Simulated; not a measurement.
Pulling apart bcc Nb on a (210) plane

A periodic column of 17 atoms of bcc Nb on a (210) plane, 12.6 Å high with a cross-section of 24.51 Å², is opened rigidly by δ between two planes (Nb and Nb) that lie 0.74 Å apart in the crystal; no atom relaxes. E is the energy per area over the closed crystal. It reaches 4.75 J/m² at δ = 3.5 Å and 4.945 J/m² at 7 Å, which is taken as W, the work of separation into unrelaxed faces. Rose's binding relation, made for metals, has E = W·[1 - (1 + t)·exp(-t)] with t = δ/λ, so each row gives a t, and t should be a line through zero in δ. At large t a small error in W moves t much: 1 % in W is about 0.05 at t = 3. The numbers are results of PBE (plane waves to 420 eV, PAW), not measurements. All rows share a 13×6×4 k mesh and Fermi-Dirac smearing of 0.1 eV (energies taken to zero smearing), without spin polarisation or spin-orbit coupling.

| δ (Å) | t | E (J/m²) |
|---|---|---|
| 0.30 | 0.39 | 0.291 |
| 0.45 | 0.60 | 0.598 |
| 0.60 | 0.81 | 0.963 |
| 0.80 | 1.10 | 1.485 |
| 1.00 | 1.39 | 1.999 |
| 1.70 | ? | ? |

**Question.** Fit t against δ with a straight line, and predict the withheld value at δ = 1.70.

**Answer.** With u = δ - 0.63, the rows have u = -0.33000, -0.18000, -0.03000, 0.17000, 0.37000. Means: u 0, t 0.858. About the means, the sum of products is 0.44030 and the sum of squares of u is 0.30800; the slope is their ratio. Least squares gives t = 0.858 + 1.430·u. Residuals (row less fit): 0.004, -0.001, -0.005, -0.001, 0.003; standard error 0.004 (degrees of freedom: 3). The slope gives λ = 0.70 Å, and the line's value at δ = 0 is -0.04, where the relation has zero. The relation's largest opening stress is W/(e·λ) = 4.945/(2.718 × 0.70) × 10 = 26 GPa; the steepest step between computed openings has 26 GPa. At the withheld row, u = 1.07000, so t = 0.858 + 1.430 × 1.07000 = 2.388. The calculation gives 2.38, 0.008 below the prediction (0.4 % of the range of t in the table). The row lies outside the fitted rows, so this is an extrapolation.

 Openings of 0.15, 1.3, 2.2 and 2.8 Å were run too and aren't shown. Only series are tabulated where E rises all the way to W of 0.6 J/m² or more and the shown t lie near a line through zero, so the table doesn't show how often the relation holds.

In energy, the predicted t means E = 4.945 × [1 - (1 + 2.39)·exp(-2.39)] = 3.41 J/m², against 3.40 J/m² from the run.

Each row is one calculation, so residuals can be the form's limits or numerical noise.
